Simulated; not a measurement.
System: MgO2H2 (P-3m1, No. 164). Method: rVV10 (PAW).

Settings: plane-wave cutoff 520 eV, 12×12×8 k mesh (along the axes of the cell as run), Fermi–Dirac smearing 0.01 eV, scalar-relativistic PAW data made under PBE.

Properties against volume:

Shape and atoms are relaxed at each volume.

```tsv
V (Å³/atom)	P (GPa)	direct gap at Γ (eV)	c (Å)	a (Å)
7.856	2.33	4.414	4.569	3.151
8.019	1.07	4.292	4.623	3.165
8.183	0.00	4.176	4.679	3.177
8.347	-0.89	4.064	4.740	3.189
8.510	-1.60	3.955	4.803	3.198
```

A straight line through the gaps at Γ against ln V gives a volume deformation potential dE_g(Γ)/d ln V of -5.7 eV: the gap at Γ widens under compression.

Note: the bulk modulus comes from volumes at which shape and atoms were relaxed.

The program is a code for electronic structure.
